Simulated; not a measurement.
Start from LiBr in the rock salt structure (space group Fm-3m, No. 225; a = 5.5111 Å). Axes: x, y, z lie along the cube axes.

The values are results of PBE, spin-orbit coupling left out, not measurements.

Strains are applied to the cell and any free atomic positions relax; under biaxial strain the out-of-plane vector relaxes too.

One change was made to it. Results:

```csv
quantity,base,after
"valence-band top at Γ (three highest levels, from the VBM)",–,"0.00, -0.01, -0.01 eV"
"pressure (mean of the normal stresses, compression positive)",0.00 GPa,-0.10 GPa
"valley order (the lowest conduction-band minima on the path, energy above the VBM, named in the base's zone)",Γ 4.91 eV; L along ⟨111⟩ 5.62 eV; X along ⟨100⟩ 6.23 eV,Γ 4.89 eV; L along [111] 5.61 eV; X along [100] 6.22 eV; X along [010] 6.22 eV
```

Task: Name the change that was made.
A) strain tensor (xx, yy, zz, yz, xz, xy) = (+1.39, −1.57, −0.57, +0.71, +0.76, −0.10) %
B) uniaxial strain ε_xx = +3.82 %
C) uniaxial strain ε_zz = +2.31 %
D) uniaxial strain ε_yy = +0.38 %
E) biaxial strain +4.95 %, plane normal [111], relaxed out of plane

Result: D, uniaxial strain ε_yy = +0.38 %. For comparison, the valley order in the other runs: biaxial strain +4.95 %, plane normal [111], relaxed out of plane gives Γ 4.34 eV; L along [111] 5.08 eV; L along [1-11] 5.39 eV; X along [001] 5.82 eV; uniaxial strain ε_zz = +2.31 % gives Γ 4.78 eV; L along [1-11] 5.57 eV; X along [100] 6.15 eV; X along [001] 6.19 eV; uniaxial strain ε_xx = +3.82 % gives Γ 4.70 eV; L along [111] 5.54 eV; X along [010] 6.11 eV; X along [100] 6.17 eV; strain tensor (xx, yy, zz, yz, xz, xy) = (+1.39, −1.57, −0.57, +0.71, +0.76, −0.10) % gives Γ 4.87 eV; L along [11-1] 5.49 eV; L along [1-1-1] 5.54 eV; L along [1-11] 5.56 eV.

The levels and masses belong to the bands next to the band gap. Whether these cells are dynamically stable was not tested.
